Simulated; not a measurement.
**Band gap of BiSb (R3m, No. 160; start mp-1227290) at several levels of theory**

No measured value is used here.

```tsv
level (code)	value (eV)
LDA	0.00
PBEsol	0.00
PBEsol+SOC	0.00
r²SCAN	0.02
r²SCAN+SOC	0.00
HSE06	(withheld)
HSE06+SOC	0.00
PBE0	(withheld)
r²SCAN0	(withheld)
```

Task: Complete the blanks.

Result: 
- HSE06, value (eV): 0.09
- PBE0, value (eV): 0.46
- r²SCAN0, value (eV): 0.50

Computed values are for a static lattice. Levels without +SOC have no spin–orbit coupling; where heavier elements are present it shifts gaps, mostly down, and can invert bands. A gap of zero means that the bands touch or overlap; how far they overlap is not shown.  Values are at the PBEsol cell. Gaps are from single-point runs on 10×10×10 k meshes (8×8×8 for the hybrids), which can miss band edges between their points, so the small gaps here may be too large or may really be overlaps. Cutoffs also differ between the levels. The program's density-functional and Hartree–Fock values are scalar-relativistic unless marked +SOC, with PAW data made under PBE.

A start named mp-… is a Materials Project structure, which can be a computed phase never made.
